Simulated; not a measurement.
Here is the system:

```
CELL_PARAMETERS angstrom
      0.00000     2.94805     2.94805
      2.94805     0.00000     2.94805
      2.94805     2.94805     0.00000
ATOMIC_POSITIONS crystal
  Al 0.25000 0.25000 0.25000
  Al 0.75000 0.75000 0.75000
  Pt 0.00000 0.00000 0.00000
```

A single point on Al2Pt, its geometry relaxed with scalar-relativistic PBEsol (no spin-orbit coupling).

Calculations: PBEsol (PAW, noncollinear with spin-orbit coupling). Γ-centred 14×14×14 mesh, Fermi–Dirac width 0.05 eV.

Task: Predict the pressure.

Result: -0.5 GPa.

Task: Estimate the band gap.

Result: Zero.

Single points use the geometry relaxed with PBEsol. Stability against distortions was not tested. The cell is Al₂Pt (space group Fm-3m, No. 225).
